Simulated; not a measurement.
Take BaHfO$_{3}$ in the cubic perovskite structure (space group Pm-3m, No. 221) as the base.

```
BaHfO3
1.0
    4.20624     0.00000     0.00000
    0.00000     4.20624     0.00000
    0.00000     0.00000     4.20624
Ba Hf O
1 1 3
Direct
  0.00000   0.00000   0.00000
  0.50000   0.50000   0.50000
  0.50000   0.00000   0.50000
  0.00000   0.50000   0.50000
  0.50000   0.50000   0.00000
```

Cartesian axes are those of the cell as printed.

Calculations: DFT with PBE, PAW potentials and a 420 eV plane-wave cutoff, spin-orbit coupling left out.

Before the change:

The pressure is -0.01 GPa. The volume per atom is 14.88 Å³.

One thing is altered: compressive biaxial strain of 1.80 % in the plane normal to [001], as in epitaxy on a mismatched substrate; the out-of-plane cell vector and the atoms relax.

Task: Predict the new pressure and volume per atom.

Result: The pressure (mean of the normal stresses, compression positive) increases by 4.602 GPa to 4.60 GPa; the volume per atom drops by 0.39 Å³, from 14.88 Å³ to 14.49 Å³.

Stability against distortions was not tested.
